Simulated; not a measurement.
Consider SnO (space group P4/nmm, No. 129; a = 3.837 Å, c = 4.759 Å; layered, stacked along the Cartesian z axis).

Method: Kohn–Sham DFT with the PBE-D3(BJ) functional, run with PAW and 420 eV plane waves, without spin-orbit coupling.

Base values:

* **Gap character**: absent
* **Band gap**: zero
* **Pressure**: 0.0 GPa

The change: an isotropic linear strain of +1.20 %; the atoms relax in the strained cell.

Task: What happens to the gap character?

Result: The gap character changes from absent to indirect, k = (0.083, 0.083, 0) in the run's primitive reciprocal basis → M.

Task: Estimate the effect on the band gap.

Result: The band gap goes from zero to 0.27 eV.

Task: Predict the new pressure.

Result: The pressure (mean of the normal stresses, compression positive) goes from zero to -1.7 GPa.

Stability against distortions was not tested. The final runs are not spin-polarised. The zero or small gap of SnO can change with the level of theory.
